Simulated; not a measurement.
Take KCl in the rock salt structure (space group Fm-3m, No. 225; a = 6.381 Å) as the base. Axes: x, y, z lie along the cube axes.

Calculations: PBE/PAW, spin-orbit coupling left out.

For the base:

The valence-band top at Γ comes out as 0.00, 0.00, 0.00 eV and the band gap comes out as 5.05 eV.

The change: a free-standing slab of 4 layers (8 atoms, 2 a layer) is cut normal to the z axis, with 15 Å of vacuum and the in-plane cell held at bulk.

Task: Predict the new valence-band top at Γ.

Result: The valence-band top at Γ (three highest levels, from the VBM) changes from 0.00, 0.00, 0.00 eV to 0.00, 0.00, -0.01 eV.

Task: Estimate the effect on the excess energy per area of both faces.

Result: The excess energy per area of both faces (slab less bulk energy over the cell's area: twice a surface energy) amounts to 0.24 J/m².

Task: What does the calculation give for the band gap after the change?

Result: The band gap drops by 0.13 eV, from 5.05 eV to 4.92 eV.

Task: Predict the new gap character.

Result: The gap character is direct at Γ.

The excess energy carries the mismatch between the slab's and the bulk's meshes. No phonon test of stability was made. k-point labels follow each cell's own Brillouin zone.
